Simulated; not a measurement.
AlAs under load (space group I-4m2), PBEsol with spin-orbit coupling, rigid bands. Condition of this run: biaxial stress xx = yy = 1 GPa (compression positive) (the target of the relaxation). Band gap 1.17 eV, N_c = 1.16e19 cm⁻³ and N_v = 1.13e19 cm⁻³ at 300 K, conductivity masses along x (a = (0.00, 2.81, 2.86) Å; b = (2.81, 0.00, 2.86) Å; c = (2.81, 2.81, 0.00) Å) of 0.382 mₑ (electrons) and 0.528 mₑ (holes). Take k_BT = 0.02585 eV.

Q: Find the intrinsic carrier density and the intrinsic Fermi level.

A: n_i = √(N_c N_v) exp(−E_g/2k_BT) = 1.14e19 × exp(−22.63) = 1.7e9 cm⁻³. The level lies (k_BT/2) ln(N_v/N_c) = 0 meV from mid-gap (positive towards the conduction band). Each 0.1 eV added to the gap lowers n_i by a factor of 6.9.

Q: What thermal injection velocity √(2k_BT/πm) limits a ballistic channel along the direction named?

A: 8.70e6 cm/s for electrons and 7.40e6 cm/s for holes, a ratio of √(m_h/m_e) = 1.18, for dilute carriers.

Q: A film of it is 2 nm thick, with its normal along the direction named. Estimate the confinement energies in an infinite well.

A: ħ²π²/(2m t²) = 0.376 eV·nm²/(m/mₑ × t²) gives 246 meV for electrons and 178 meV for holes, so the gap would widen to about 1.59 eV. Finite barriers and nonparabolic bands lower this, and with several valleys or bands the heaviest mass along the normal sets the lowest level, not this average.

Rigid bands with the computed gap, which PBEsol puts far too low for AlAs, so the real intrinsic density is lower by many orders of magnitude; masses take one relaxation time for all states.
